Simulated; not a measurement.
Start of a relaxation of Rh-slab on TaN(111), Ta-ended-slab (a run towards one local minimum of the spacing) (layers strained to one cell):

```yaml
crystal:
  lattice:
    - [5.22033, 0.00000, 0.00000]
    - [-2.61017, 4.52094, 0.00000]
    - [0.00000, 0.00000, 34.84600]
  atoms:
    - { symbol: Ta, position: [0.33333, 0.33333, 0.25828] }
    - { symbol: Ta, position: [0.66667, 0.00000, 0.25828] }
    - { symbol: Ta, position: [0.00000, 0.66667, 0.25828] }
    - { symbol: N, position: [0.33333, 0.00000, 0.29473] }
    - { symbol: N, position: [0.66667, 0.66667, 0.29473] }
    - { symbol: N, position: [0.00000, 0.33333, 0.29473] }
    - { symbol: Ta, position: [0.00000, 0.00000, 0.33118] }
    - { symbol: Ta, position: [0.33333, 0.66667, 0.33118] }
    - { symbol: Ta, position: [0.66667, 0.33333, 0.33118] }
    - { symbol: N, position: [0.33333, 0.33333, 0.36763] }
    - { symbol: N, position: [0.66667, 0.00000, 0.36763] }
    - { symbol: N, position: [0.00000, 0.66667, 0.36763] }
    - { symbol: Ta, position: [0.33333, 0.00000, 0.40408] }
    - { symbol: Ta, position: [0.66667, 0.66667, 0.40408] }
    - { symbol: Ta, position: [0.00000, 0.33333, 0.40408] }
    - { symbol: N, position: [0.00000, 0.00000, 0.44053] }
    - { symbol: N, position: [0.33333, 0.66667, 0.44053] }
    - { symbol: N, position: [0.66667, 0.33333, 0.44053] }
    - { symbol: Ta, position: [0.33333, 0.33333, 0.47698] }
    - { symbol: Ta, position: [0.66667, 0.00000, 0.47698] }
    - { symbol: Ta, position: [0.00000, 0.66667, 0.47698] }
    - { symbol: Rh, position: [0.33333, 0.16667, 0.55333] }
    - { symbol: Rh, position: [0.33333, 0.66667, 0.55333] }
    - { symbol: Rh, position: [0.83333, 0.16667, 0.55333] }
    - { symbol: Rh, position: [0.83333, 0.66667, 0.55333] }
    - { symbol: Rh, position: [0.16667, 0.83333, 0.61613] }
    - { symbol: Rh, position: [0.16667, 0.33333, 0.61613] }
    - { symbol: Rh, position: [0.66667, 0.83333, 0.61613] }
    - { symbol: Rh, position: [0.66667, 0.33333, 0.61613] }
    - { symbol: Rh, position: [0.00000, 0.00000, 0.67893] }
    - { symbol: Rh, position: [0.00000, 0.50000, 0.67893] }
    - { symbol: Rh, position: [0.50000, 0.00000, 0.67893] }
    - { symbol: Rh, position: [0.50000, 0.50000, 0.67893] }
    - { symbol: Rh, position: [0.33333, 0.16667, 0.74172] }
    - { symbol: Rh, position: [0.33333, 0.66667, 0.74172] }
    - { symbol: Rh, position: [0.83333, 0.16667, 0.74172] }
    - { symbol: Rh, position: [0.83333, 0.66667, 0.74172] }
```

These are PBE+D3(BJ) (plane waves to 420 eV, PAW) values and carry that method's errors. Spin–orbit coupling is left out; the runs are not spin-polarised. Its k-point mesh 7×7×1, Fermi–Dirac width 0.05 eV. A dipole correction is on.

Held fixed: the whole cell; x and y of atoms 30, 31, 32, 33, 34, 35, 36, 37 are held; free forces relaxed under 0.02 eV/Å.

What does it relax into, and how much energy is released?

The energy falls by 2.403 eV, and the end has space group P3, which the start had and the run cannot lower; the largest move of an atom within the cell is 0.294 Å (Rh23).

```yaml
crystal:
  lattice:
    - [5.22033, 0.00000, 0.00000]
    - [-2.61017, 4.52094, 0.00000]
    - [0.00000, 0.00000, 34.84600]
  atoms:
    - { symbol: Ta, position: [0.32925, 0.33245, 0.25836] }
    - { symbol: Ta, position: [0.66755, 0.99680, 0.25836] }
    - { symbol: Ta, position: [0.00320, 0.67075, 0.25836] }
    - { symbol: N, position: [0.34721, 0.01688, 0.29488] }
    - { symbol: N, position: [0.66967, 0.65279, 0.29488] }
    - { symbol: N, position: [0.98312, 0.33033, 0.29488] }
    - { symbol: Ta, position: [0.00000, 0.00000, 0.33178] }
    - { symbol: Ta, position: [0.33333, 0.66667, 0.32905] }
    - { symbol: Ta, position: [0.66667, 0.33333, 0.33800] }
    - { symbol: N, position: [0.31381, 0.34192, 0.36942] }
    - { symbol: N, position: [0.65808, 0.97189, 0.36942] }
    - { symbol: N, position: [0.02811, 0.68619, 0.36942] }
    - { symbol: Ta, position: [0.34936, 0.02020, 0.40710] }
    - { symbol: Ta, position: [0.67085, 0.65064, 0.40710] }
    - { symbol: Ta, position: [0.97980, 0.32915, 0.40710] }
    - { symbol: N, position: [0.00000, 0.00000, 0.44539] }
    - { symbol: N, position: [0.33333, 0.66667, 0.44220] }
    - { symbol: N, position: [0.66667, 0.33333, 0.44893] }
    - { symbol: Ta, position: [0.33162, 0.34053, 0.48356] }
    - { symbol: Ta, position: [0.65947, 0.99109, 0.48356] }
    - { symbol: Ta, position: [0.00891, 0.66838, 0.48356] }
    - { symbol: Rh, position: [0.33432, 0.15458, 0.54826] }
    - { symbol: Rh, position: [0.33333, 0.66667, 0.54491] }
    - { symbol: Rh, position: [0.84542, 0.17974, 0.54826] }
    - { symbol: Rh, position: [0.82026, 0.66568, 0.54826] }
    - { symbol: Rh, position: [0.16212, 0.82837, 0.61309] }
    - { symbol: Rh, position: [0.17163, 0.33375, 0.61309] }
    - { symbol: Rh, position: [0.66625, 0.83788, 0.61309] }
    - { symbol: Rh, position: [0.66667, 0.33333, 0.61286] }
    - { symbol: Rh, position: [0.00000, 0.00000, 0.67623] }
    - { symbol: Rh, position: [0.00000, 0.50000, 0.67645] }
    - { symbol: Rh, position: [0.50000, 0.00000, 0.67645] }
    - { symbol: Rh, position: [0.50000, 0.50000, 0.67645] }
    - { symbol: Rh, position: [0.33333, 0.16667, 0.73944] }
    - { symbol: Rh, position: [0.33333, 0.66667, 0.73971] }
    - { symbol: Rh, position: [0.83333, 0.16667, 0.73944] }
    - { symbol: Rh, position: [0.83333, 0.66667, 0.73944] }
```
